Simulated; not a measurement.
Take a 12-atom supercell of Rh in the fcc (Cu type) structure (space group Fm-3m, No. 225; a = 3.830 Å) at its relaxed geometry as the base.

Calculations: unnamed code, PBE, PAW, cutoff 420 eV, spin-orbit coupling left out.

One neutral defect a cell, atoms relaxed at fixed cell.

One change was made to it. Results:

```tsv
quantity	base	after
largest displacement of a host atom from its site in the perfect cell	–	0.02 Å
pressure	0.0 GPa	-3.1 GPa
```

What was done to the base?
A) As on a Rh site (arrangement B)
B) Co on a Rh site
C) As on a Rh site (arrangement A)

B, Co on a Rh site. For comparison, the pressure in the other runs: As on a Rh site (arrangement B) gives 1.6 GPa; As on a Rh site (arrangement A) gives 1.6 GPa.

Other magnetic orders, which the real material may have, were not ruled out. In so small a cell the defect repeats every few ångströms: this is an ordered compound, not a dilute defect. Spin-polarised in the final run: Co on a Rh site; the other runs are not.
